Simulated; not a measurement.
The reference is Pt in the fcc (Cu type) structure (space group Fm-3m, No. 225; a = 3.972 Å; relaxed with 0.1 eV smearing). Axes: x, y, z lie along the cube axes.

Calculations: PBE (PAW, without spin-orbit coupling), earlier PAW set.

Strains are applied to the cell and any free atomic positions relax; under biaxial strain the out-of-plane vector relaxes too; under stress the whole cell relaxes.

One change was made to it. Results:

```json
[
 {"quantity": "energy relative to the base (free energy F)", "base": "0 meV/atom", "after": "+16 meV/atom"},
 {"quantity": "band gap", "base": "zero", "after": "zero"}
]
```

Problem. What was done to the base?
A. biaxial strain −4.02 %, plane normal [001], relaxed out of plane
B. uniaxial stress, 3 GPa tension along x
C. isotropic strain +2.20 %
D. tensor shear ε_xz = −3.25 %
E. biaxial strain −2.48 %, plane normal [111], relaxed out of plane

Solution. D, tensor shear ε_xz = −3.25 %. For comparison, the energy relative to the base in the other runs: uniaxial stress, 3 GPa tension along x gives +3.2 meV/atom; biaxial strain −2.48 %, plane normal [111], relaxed out of plane gives +21 meV/atom; isotropic strain +2.20 % gives +48 meV/atom; biaxial strain −4.02 %, plane normal [001], relaxed out of plane gives +45 meV/atom.

Stability under load was not tested beyond the relaxation. All final runs are without spin polarisation. Pt lies near a magnetic instability that expansion can trigger; it was not tested.
